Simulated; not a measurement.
Data:

```xyz
6
Lattice="-3.1346 4.6271 2.9129 3.1346 -4.6271 2.9129 3.1346 4.6271 -2.9129" Properties=species:S:1:pos:R:3 pbc="T T T"
Se     1.8371     3.4330     2.9129
Se     1.2975    -1.1941     2.9129
Se     1.8371     5.8212     0.0000
Se     1.2975     1.1941     0.0000
Si     0.0000     0.0000     4.3693
Si     0.0000     0.0000     1.4564
```

No spin polarisation.

Calculations: PBEsol, PAW, 420 eV (no spin-orbit coupling). Γ-centred 8×8×8 mesh, Fermi–Dirac width 0.05 eV.

Q: Predict the smallest direct gap, gap character and band gap.

A: The smallest direct gap comes out as 1.68 eV and the gap character comes out as indirect, from a point on the Σ₀–Γ line close to Σ₀ to X. The band gap is 1.61 eV.

The cells carry an imposed strain or load. Stability against distortions was not tested. The cell was made from SiSe₂ (space group Ibam, No. 72; made of chains) by this change: isotropic strain −0.51 %. No dispersion term is included in the PBEsol runs.
